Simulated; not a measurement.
Worked example: self-consistent single point of a (001) slab of PbTiO3 (cut from a parent of space group no. 99; 10 atoms in the cell) in the unnamed code.

Computed with PBE, PAW files (plane waves; the unnamed code).

The change in words: lattice scaled in the plane by 0.98. Reference geometry:
```
PbTiO3
1.0
    3.95889     0.00000     0.00000
    0.00000     3.95889     0.00000
    0.00000     0.00000    20.68980
Ti Pb O
2 2 6
Direct
  0.50000   0.50000   0.44624
  0.50000   0.50000   0.64683
  0.00000   0.00000   0.33833
  0.00000   0.00000   0.53891
  0.50000   0.50000   0.36080
  0.00000   0.50000   0.46109
  0.50000   0.00000   0.46109
  0.50000   0.50000   0.56138
  0.00000   0.50000   0.66167
  0.50000   0.00000   0.66167
```

Reference input (self-consistent single point, DFT, PBE, plane waves, PAW files): kpoints.mp_grid.grid = 5 5 1; hamiltonian.xc = pbe; hamiltonian.pseudopotentials = {kind: paw} (the program's default PAW files); scf.occupations.method = gaussian; scf.occupations.width = 0.05 eV. This run's input differs from it in these lines:

```diff
@@ -2,4 +2,4 @@
   lattice:
-    - [3.958890, 0.000000, 0.000000]
-    - [0.000000, 3.958890, 0.000000]
+    - [3.879712, 0.000000, 0.000000]
+    - [0.000000, 3.879712, 0.000000]
     - [0.000000, 0.000000, 20.689800]
```

Output (repeated stretches shortened):

```
SCF iter   1: F=—  HF=-32244.041284 eV  |F-HF|=—  |Δ(HF+E_count)|=         —  Δρ=1.31e-1  dr2=7.08e1  ethr=3.10e-3  ⟨swp⟩=7.0  Hψ=1378  notcnv=0
all-band conjugate gradients solve this SCF's bands
preconditioner: auto → Resta (q_TF=auto, 2.210 Å⁻¹)
SCF iter   2: F=—  HF=-32241.998528 eV  |F-HF|=—  |Δ(HF+E_count)|=    2.04e0  Δρ=2.41e-1  dr2=7.75e2  ethr=3.10e-3  ⟨swp⟩=4.2  Hψ=901  notcnv=0  defer=22  recentre
   [... lines left out ...]
SCF iter  21: F=—  HF=-32226.516957 eV  |F-HF|=—  |Δ(HF+E_count)|=   3.94e-5  Δρ=6.29e-5  dr2=6.75e-5  ethr=5.88e-7  ⟨swp⟩=1.0  Hψ=297  notcnv=0  defer=25
SCF iter  22: F=—  HF=-32226.516465 eV  |F-HF|=—  |Δ(HF+E_count)|=   4.92e-4  Δρ=4.33e-5  dr2=3.12e-5  ethr=7.67e-8  ⟨swp⟩=1.8  Hψ=316  notcnv=0  defer=25
SCF iter  23: F=—  HF=-32226.516466 eV  |F-HF|=—  |Δ(HF+E_count)|=   2.87e-7  Δρ=7.76e-6  dr2=4.75e-7  ethr=3.54e-8  ⟨swp⟩=1.7  Hψ=318  notcnv=0  defer=25
SCF iter  24: F=-32226.516466 eV  HF=-32226.516466 eV  |F-HF|=3.26e-8  |Δ(HF+E_count)|=   6.96e-8  Δρ=2.75e-6  dr2=4.23e-8  ethr=1.14e-10  ⟨swp⟩=14.3  Hψ=1882  notcnv=0
SCF 1 converged in 24 iterations: F = -32226.516466 eV  dr2 = 4.23e-8
Free energy (F): -32226.516466 eV
Internal energy: -32226.504112 eV  (E = F + TS)
E sigma→0 (E₀):  -32226.510289 eV
Entropy (-TS):   -0.012354 eV (-1.235 meV/atom)
Fermi energy:    1.886012 eV
--- Forces (eV/Å), atoms counted from 1 ---
  atom   1  Ti    -0.00000000     0.00000000     2.25237784
  atom   2  Ti     0.00000000     0.00000000     1.89055298
  atom   3  Pb     0.00000000     0.00000000     0.64632258
  atom   4  Pb     0.00000000     0.00000000     2.27924097
  atom   5  O     -0.00000000     0.00000000    -2.22545275
  atom   6  O      0.00000000     0.00000000    -0.94349070
  atom   7  O      0.00000000     0.00000000    -0.94349070
  atom   8  O     -0.00000000     0.00000000    -2.39921594
  atom   9  O      0.00000000     0.00000000    -0.27840719
  atom  10  O      0.00000000     0.00000000    -0.27840719
--- Stress (GPa, compression-positive) ---
       -1.220664       0.000000       0.000000
        0.000000      -1.220664       0.000000
        0.000000       0.000000       2.981159
  P = ⅓ Tr σ = 0.1799 GPa (1.799 kbar)
  The stress holds the Pulay correction. Without it, at fixed plane waves, as pw.x and ABINIT print it: P = 0.0391 GPa
```

The run converged in 24 iterations. Against the reference run the free energy drops by 21.2 meV/atom and the largest force goes from 2.230 to 2.399 eV/Å.

The starting cell has typed, rounded lattice constants, without a prior relaxation at this level. The slab is cut from that crystal, and its faces are unrelaxed. Its lattice was rescaled in the plane by a random factor within 2.5 % of one. For this run, on top of that: lattice scaled in the plane by 0.98. Spin polarisation is off, so a magnetic state, if there is one, cannot be reached. The two faces of this cut differ, and no dipole correction was used. Forces in this geometry exceed 1 eV/Å.

Keys are those of the unnamed code.
